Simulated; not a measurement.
**The 1x1 (111) surface of rock-salt TiN (cut with top plane Ti)**

Host crystal: rock-salt TiN, a metal or without a clear band gap (PBE).

The numbers are results of PBE (plane waves to 420 eV, PAW), not measurements.

Slab: 28 atoms in a 2x2 supercell of the unreconstructed surface, 7.2 Å thick at the start (thin: gaps and levels are the slab's own); k 5x5x1, smearing 0.1 eV, dipole-corrected; 12 atoms held, the rest free, starting from an already relaxed slab; held to the start's symmetry, so lower structures may exist; no spin, no spin-orbit, no U.

- work function of the top face = 4.64 eV
- cost = around 2.8 core-minutes (rough)
